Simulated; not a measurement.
Results of PBEsol (PAW) for CdS (Fm-3m, No. 225, 4 atoms in the cell; start mp-1181862; another space group than a measured phase of this formula).

Numerical settings: plane-wave cutoff 520 eV, 10×6×10 k mesh (along the axes of the cell as run), Fermi–Dirac smearing 0.01 eV, scalar-relativistic PAW data made under PBE.

Cell (relaxed with PBEsol):

Space group Fm-3m (No. 225); a = b = c = 5.3971 Å, α = β = γ = 90.00°

```
atom  site  symmetry       x       y       z
----  ----  --------  ------  ------  ------
Cd      4b      m-3m  0.5000  0.5000  0.5000
S       4a      m-3m  0.0000  0.0000  0.0000
```
(The calculation used a cell of 4 atoms; values per cell refer to that cell.)

### Question
Estimate the band gap and smallest direct gap on the k points sampled that the calculation returns.

### Answer

* **band gap**: 0.13 eV
* **smallest direct gap on the k points sampled**: 0.99 eV

Spin–orbit coupling is not included.

The computed numbers hold no vibrational or temperature effects.

Computing time: very roughly 2.1 core-minutes.

A start named mp-… is a Materials Project structure, which need not be a measured phase.

The program is a code for electronic structure.
